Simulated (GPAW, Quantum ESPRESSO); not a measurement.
A GPAW input for a self-consistent single point of ZnCu2GeS4 (I-4, 8 atoms in the cell) (DFT PBE, plane waves, GPAW PAW datasets PBE (gpaw-data 1.0.1)):

```python
from ase import Atoms
from ase.units import GPa
from gpaw import GPAW

atoms = Atoms(['Cu', 'Cu', 'Zn', 'Ge', 'S', 'S', 'S', 'S'],
              cell=[[-2.647131, 2.647131, 5.302555],
                    [2.647131, -2.647131, 5.302555],
                    [2.647131, 2.647131, -5.302555]],
              scaled_positions=[[0.000000, 0.000000, 0.000000],
                                [0.750000, 0.250000, 0.500000],
                                [0.250000, 0.750000, 0.500000],
                                [0.500000, 0.500000, 0.000000],
                                [0.629000, 0.628000, 0.513000],
                                [0.115000, 0.116000, 0.487000],
                                [0.372000, 0.885000, 0.001000],
                                [0.884000, 0.371000, 0.999000]],
              pbc=True)

calc = GPAW(mode={'name': 'pw', 'ecut': 850},
            xc='PBE',
            kpts={'size': (4, 4, 4), 'gamma': True},
            occupations={'name': 'fermi-dirac', 'width': 0.1},
            nbands=-14,
            symmetry={'symmorphic': False, 'tolerance': 0.0005},
            maxiter=120,
            txt='-')

atoms.calc = calc

energy = atoms.get_potential_energy()
print('Energy (eV):', round(energy, 6))
forces = atoms.get_forces()
print('Forces (eV/Ang):')
print(forces.round(5))
stress = atoms.get_stress()
print('Stress (GPa, Voigt):', (stress / GPa).round(4))
```

### Question
Translate this input to Quantum ESPRESSO.

### Answer
This is the input that was run; spellings and numerical settings could be chosen otherwise.

```fortran
&control
    calculation = 'scf',
    outdir = './work',
    pseudo_dir = './',
    verbosity = 'high',
    tprnfor = .true.,
    tstress = .true.,
/
&system
    ibrav = 0,
    celldm(1) = 12.266010460,
    nat = 8,
    ntyp = 4,
    ecutwfc = 50,
    ecutrho = 300,
    occupations = 'smearing',
    smearing = 'fermi-dirac',
    degauss = 0.0073499,
/
&electrons
    conv_thr = 1.0d-10,
    mixing_beta = 0.7,
/
ATOMIC_SPECIES
Cu    63.5460  Cu.pbe-dn-kjpaw_psl.1.0.0.UPF
Zn    65.3800  Zn.pbe-dn-kjpaw_psl.1.0.0.UPF
Ge    72.6300  Ge.pbe-n-kjpaw_psl.1.0.0.UPF
S     32.0600  S.pbe-n-kjpaw_psl.1.0.0.UPF
CELL_PARAMETERS alat
  -0.407822301     0.407822301     0.816922238
   0.407822301    -0.407822301     0.816922238
   0.407822301     0.407822301    -0.816922238
ATOMIC_POSITIONS alat
Cu    0.000000000    0.000000000    0.000000000
Cu    0.000000000    0.407822301    0.408461119
Zn    0.407822301    0.000000000    0.408461119
Ge    0.000000000    0.000000000    0.816922238
S     0.208805018    0.209620663    0.607790145
S     0.199017283    0.198201638   -0.209132093
S     0.209620663   -0.208805018    1.026054330
S     0.198201638    0.616627319    0.209132093
K_POINTS automatic
4 4 4  0 0 0
```

Basis settings and potentials, where a program has them, do not carry over. This input uses DFT, PBE, plane waves, PSlibrary PAW (PBE) pseudopotentials.

The starting cell was generated: these elements placed on a structure prototype, without a prior relaxation; it need not be a known phase or ordering of this composition. Its lattice was rescaled by a random factor within 2.5 % of one. For this run, on top of that: lattice scaled by 0.98.
